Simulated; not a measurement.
The parent structure is SnS2 in the CdI2 type structure (space group P-3m1, No. 164; layered, stacked along the Cartesian z axis).

```
CELL_PARAMETERS angstrom
      3.66939     0.00000     0.00000
     -1.83470     3.17779     0.00000
      0.00000     0.00000     5.80621
ATOMIC_POSITIONS crystal
  Sn 0.00000 0.00000 0.00000
  S  0.33333 0.66667 0.25460
  S  0.66667 0.33333 0.74540
```

Levels (PAW): PBE-D3(BJ) (420 eV, without spin-orbit coupling); r2SCAN (500 eV, without spin-orbit coupling).

The geometry is relaxed with PBE-D3(BJ).

PBE-D3(BJ) band gap: 1.27 eV
PBE-D3(BJ) gap character: indirect, K–Γ (87 % along) → k = (0, 0.400, 1/3) in the run's primitive reciprocal basis
PBE-D3(BJ) smallest direct gap: 1.70 eV

**Question.** What does r2SCAN give at this geometry for the band gap, gap character and smallest direct gap?

**Answer.** The band gap grows by 0.31 eV, from 1.27 eV to 1.58 eV; the gap character stays indirect, K–Γ (87 % along) → k = (0, 0.400, 1/3) in the run's primitive reciprocal basis; the smallest direct gap goes up by 0.44 eV, from 1.70 eV to 2.14 eV.

Single points use the geometry relaxed with PBE-D3(BJ). Whether these cells are dynamically stable was not tested.
